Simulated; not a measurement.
Starting geometry of a relaxation of a model of amorphous Ga₅Sb₄₅, as a machine-learned potential (CHGNet) left it. It is a model cell: composition and starting density were chosen by hand, and all elements were melted together.

```
CELL_PARAMETERS angstrom
     11.56813     0.00000     0.00000
      0.00000    11.56813     0.00000
      0.00000     0.00000    11.56813
ATOMIC_POSITIONS crystal
  Ga 0.83843 0.61113 0.36882
  Ga 0.24705 0.25349 0.75893
  Ga 0.61033 0.33501 0.29880
  Ga 0.34802 0.08853 0.21060
  Ga 0.77891 0.68504 0.03862
  Sb 0.85214 0.85936 0.88279
  Sb 0.26872 0.66793 0.20470
  Sb 0.28979 0.42092 0.24875
  Sb 0.26610 0.21116 0.99640
  Sb 0.32755 0.48199 0.00502
  Sb 0.62504 0.57887 0.21645
  Sb 0.69079 0.89204 0.56981
  Sb 0.16414 0.81623 0.38291
  Sb 0.96156 0.72696 0.69549
  Sb 0.38397 0.86047 0.08382
  Sb 0.20938 0.48439 0.69448
  Sb 0.35278 0.96657 0.73031
  Sb 0.67524 0.54455 0.85261
  Sb 0.88311 0.05060 0.52676
  Sb 0.77271 0.38295 0.63685
  Sb 0.98094 0.20827 0.22812
  Sb 0.70530 0.62903 0.58918
  Sb 0.89025 0.83071 0.25960
  Sb 0.45445 0.18958 0.64422
  Sb 0.95566 0.37685 0.03682
  Sb 0.83343 0.36635 0.39194
  Sb 0.60465 0.91198 0.81070
  Sb 0.65988 0.10710 0.39236
  Sb 0.97374 0.43164 0.78778
  Sb 0.99138 0.60846 0.13669
  Sb 0.19546 0.95960 0.93941
  Sb 0.66521 0.16602 0.79641
  Sb 0.13336 0.99659 0.55775
  Sb 0.08341 0.98042 0.19831
  Sb 0.09160 0.34775 0.40907
  Sb 0.28575 0.17530 0.42871
  Sb 0.46612 0.68743 0.90431
  Sb 0.06737 0.60880 0.49709
  Sb 0.88121 0.11090 0.91725
  Sb 0.72580 0.06973 0.14631
  Sb 0.46964 0.65135 0.48846
  Sb 0.33215 0.71494 0.68931
  Sb 0.07816 0.73388 0.92096
  Sb 0.51648 0.17145 0.03458
  Sb 0.44121 0.40063 0.45446
  Sb 0.45093 0.41886 0.78554
  Sb 0.68651 0.38874 0.06114
  Sb 0.49820 0.90055 0.40791
  Sb 0.62436 0.83512 0.18764
  Sb 0.02064 0.16977 0.71063
```

Computed with PBE-D3(BJ), scalar-relativistic without spin-orbit coupling (plane waves to 420 eV, PAW). Sampling: one k-point at (1/4, 1/4, 1/4); Fermi-Dirac width 0.05 eV; no spin polarisation. The cell may change its volume and shape.

Cut-offs for bonds: Ga-Ga 2.93 Å, Ga-Sb 3.13 Å, Sb-Sb 3.38 Å.

Q: What does the relaxation do?

A: The energy falls by 219 meV/atom in 42 steps, and the largest force component goes from 0.84 to 0.020 eV/Å. The run converged. The volume changes by -12.0 %, to 1361.8 Å³ (the energy change holds a step of up to some meV/atom where a fresh plane-wave basis is taken at the new cell). Stress components of up to 0.0 GPa stay. Mean coordination at one set of cut-offs (metal atoms count anions alone where O, N, F or Cl are present): Ga 4.80 to 5.20, Sb 4.71 to 5.87.

Q: Which 12 atoms move most, and how (Å, apart from the cell's own change and a common shift)?

A: 
```json
[
 {"atom": "Sb23", "dx": "0.25", "dy": "0.36", "dz": "1.55"},
 {"atom": "Sb36", "dx": "-0.33", "dy": "-1.34", "dz": "-0.65"},
 {"atom": "Sb43", "dx": "1.42", "dy": "-0.14", "dz": "-0.39"},
 {"atom": "Sb35", "dx": "0.92", "dy": "-0.93", "dz": "0.62"},
 {"atom": "Sb30", "dx": "0.83", "dy": "1.08", "dz": "-0.46"},
 {"atom": "Ga5", "dx": "0.58", "dy": "-0.61", "dz": "1.12"},
 {"atom": "Sb24", "dx": "0.07", "dy": "-1.25", "dz": "-0.45"},
 {"atom": "Ga3", "dx": "-1.26", "dy": "-0.19", "dz": "-0.34"},
 {"atom": "Sb19", "dx": "-0.61", "dy": "0.87", "dz": "-0.76"},
 {"atom": "Sb33", "dx": "-0.44", "dy": "-0.48", "dz": "1.09"},
 {"atom": "Sb26", "dx": "-0.77", "dy": "0.24", "dz": "-0.91"},
 {"atom": "Sb31", "dx": "-1.10", "dy": "0.51", "dz": "0.09"}
]
```
